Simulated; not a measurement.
A run: MoTe2 with a change (Te → Fe); the program, r2SCAN+rVV10, PAW, cutoff 500 eV, no spin-orbit coupling.

Input:

Input:
```yaml
crystal:
  lattice:
    - [2.6982600048, 0, 0]
    - [-1.3491300024, 2.3367617102, 0]
    - [0, 0, 12.6246644601]
  atoms:
    - { symbol: Mo, position: [0.3333333333, 0.6666666667, 0.75], spin: -0.3 }
    - { symbol: Mo, position: [0.6666666667, 0.3333333333, 0.25], spin: -0.3 }
    - { symbol: Fe, position: [0.3333333333, 0.6666666667, 0.0745791301], spin: 3 }
    - { symbol: Fe, position: [0.6666666667, 0.3333333333, 0.5745791301], spin: 3 }
    - { symbol: Fe, position: [0.6666666667, 0.3333333333, 0.9254208699], spin: 3 }
    - { symbol: Fe, position: [0.3333333333, 0.6666666667, 0.4254208699], spin: 3 }
basis: { ecutwfc: 500, ecutrho_ratio: 4, xc_grid: 4, fft_grid_basis: typed }
kpoints: { mp_grid: { grid: [20, 20, 4] } }
hamiltonian:
  xc: r2scan
  dispersion: rvv10
  pseudopotentials: { kind: paw }
magnetization: { spin_polarized: true }
scf: { occupations: { method: fermi_dirac, width: 0.05 } }
output: { forces: true, stress: true }
checkpoint: { write: state.ck, write_every: 1000 }
```

Output (explanatory and most iteration lines left out):

```
Pseudopotential: Mo, paw, valence charge 14
Pseudopotential: Fe, paw, valence charge 16
Crystal: 6 atoms, lattice volume = 79.601 Å³
Basis set: ecut = 500 eV, 2015 PW (Γ), exchange–correlation on 80×80×384 points (64 copies of the dense FFT grid, shifted against one another)
Bands: 63, of which v1, the nominal top of the filled ones, is band 46 counted from 1 (45 counted from 0)
Symmetry: 24 space group operations
Space group: P63/mmc (ITA 194), of the structure as read, at distance tolerance 4.3e-5 Å
k-points: 132 of 1600
Functional: x = r2scan, c = r2scan + rvv10(b = 11.95, C = 0.0093); τ floored in thin density (d = 2e-4 eV/Å³)
SCF iter   1: F=—  HF=-27870.283994 eV  |F-HF|=—  |Δ(HF+E_count)|=         —  Δρ=6.16e-2 (↑3.54e-2 ↓6.16e-2)  dr2=7.34e0  dr2_τ=6.60e-2  dr2_m=3.18e-1  M=10.718 μB ∫|m|=12.025 μB  β_m=1.00  ethr=3.10e-3  ⟨swp⟩=5.6  Hψ=53694  notcnv=0  defer=46
spin=Collinear: Kerker preconditioning applied to the charge; magnetization (m = ρ↑ − ρ↓) channel mixes plain (no charge-response kernel on spin).
SCF iter   2: F=—  HF=-27869.065707 eV  |F-HF|=—  |Δ(HF+E_count)|=    1.22e0  Δρ=3.14e-2 (↑2.66e-2 ↓3.14e-2)  dr2=4.63e0  dr2_τ=1.93e-2  dr2_m=3.88e-2  M=10.424 μB ∫|m|=12.154 μB  β_m=1.00  ethr=3.10e-3  ⟨swp⟩=2.2  Hψ=27572  notcnv=0  defer=1463  κ⁻¹=1.0e0(r=1)
SCF 1 converged in 18 iterations: F = -27869.928235 eV  dr2 = 2.62e-8
SCF converged after 18 iterations
Magnetization: 9.9824 μB (50.9912 up, 41.0088 down)
Absolute magnetization: 12.2151 μB (∫|ρ↑−ρ↓|, with the PAW one-centre terms)
Free energy (F): -27869.928235 eV
Internal energy: -27869.868175 eV  (E = F + TS)
E sigma→0 (E₀):  -27869.898205 eV
Entropy (-TS):   -0.060060 eV (-10.010 meV/atom)
Fermi energy:    18.879216 eV
--- Forces (eV/Å), atoms counted from 1 ---
  atom   1  Mo    -0.00000000     0.00000000     0.00000000
  atom   2  Mo     0.00000000    -0.00000000     0.00000000
  atom   3  Fe    -0.00000000    -0.00000000     0.00009452
  atom   4  Fe     0.00000000     0.00000000     0.00009452
  atom   5  Fe     0.00000000     0.00000000    -0.00009452
  atom   6  Fe     0.00000000    -0.00000000    -0.00009452
--- Stress (GPa, compression-positive) ---
        0.000054       0.000000       0.000000
        0.000000       0.000054       0.000000
        0.000000       0.000000       0.000476
  P = ⅓ Tr σ = 0.0002 GPa (0.002 kbar)
```

Other magnetic orders were not ruled out. Swap products start from the parent's structure and symmetry; they can be hypothetical, and stability was not tested.
